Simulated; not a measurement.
A periodic cell of AlSb (zinc blende) whose third vector is tilted, so that it holds one planar fault; atoms relaxed along the normal.

```
CELL_PARAMETERS angstrom
      6.22505     0.00000     0.00000
      0.00000     4.40178     0.00000
      0.00000     0.73363    17.60711
ATOMIC_POSITIONS crystal
  Al 0.00000 0.84343 0.93942
  Sb 0.25000 0.98996 0.06022
  Al 0.50000 0.48990 0.06058
  Sb 0.75000 0.34337 0.93978
  Al 0.00000 0.96897 0.18619
  Sb 0.25000 0.94804 0.31176
  Al 0.50000 0.44803 0.31179
  Sb 0.75000 0.46896 0.18624
  Al 0.00000 0.92712 0.43725
  Sb 0.25000 0.90621 0.56274
  Al 0.50000 0.40621 0.56275
  Sb 0.75000 0.42712 0.43726
  Al 0.00000 0.88530 0.68821
  Sb 0.25000 0.86437 0.81376
  Al 0.50000 0.36437 0.81381
  Sb 0.75000 0.38529 0.68824
```

k-points: Γ-centred 4×6×2 mesh; occupations: Fermi-Dirac, 0.050 eV; spin polarisation not allowed. Scalar-relativistic, no spin-orbit coupling.

By how much is the crystal slipped, and what fault energy does PBE run with an electronic-structure code give against the unslipped cell?

On the {110} plane the upper crystal moved by 2/12 of 1/2<110>, a shift of (0.00, 0.73) Å; the fault energy is 167 mJ/m² at the held height of the stack.
